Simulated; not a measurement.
Defect: S vacancy in BeS (F-43m), neutral cell. These are PBE, PAW (plane waves to 420 eV) values and carry that method's errors.

64-site cell at the relaxed PBE lattice, a 2×2×2 k-point mesh shifted by half a step, smearing 0.01 eV, spin-restricted, no finite-size correction. No zero-point or tunnelling terms. The charge state is imposed; whether it is stable for some Fermi level was not computed. Forms of the defect that were not tried may lie lower.

The only route run: a nearby S atom hops onto the vacant site; the atom moves 3.35 Å along (0.00, -0.49, 0.49) of the unit cell; the moving atom starts with neighbours 3 Be at 2.11, Be at 2.13 Å and ends with 3 Be at 2.11, Be at 2.13 Å. Its barrier is 3.78 eV. The saddle point's order was not checked, and it lies on a symmetry element of the cell, where a band can be held. The defect has 12 equivalent sites to jump to, 3.45 Å away. Attempt frequency: take 10 THz as a typical guess.

Task: Estimate the defect's diffusion coefficient at 400 K, how far it wanders in 1 h, and how much an error of 0.1 eV in the barrier would matter.

Result: kT = 0.0345 eV, so each jump happens at Γ = ν exp(−E/kT) = 1.0e13 × exp(−109.66) ≈ 2.4e-35 s⁻¹. For uncorrelated jumps in a cubic host D = z λ² Γ / 6 = 12 × (3.45e-8 cm)² × 2.4e-35 / 6 ≈ 5.7e-50 cm²/s. The root-mean-square distance is √(6Dt) ≈ 4e-16 nm, less than one jump, so the defect is frozen in. An error of 0.1 eV changes D by a factor exp(0.1/kT) ≈ 18, and the distance by its square root. This is the isolated defect's own diffusivity; trapping, its concentration and zero-point motion are left out.
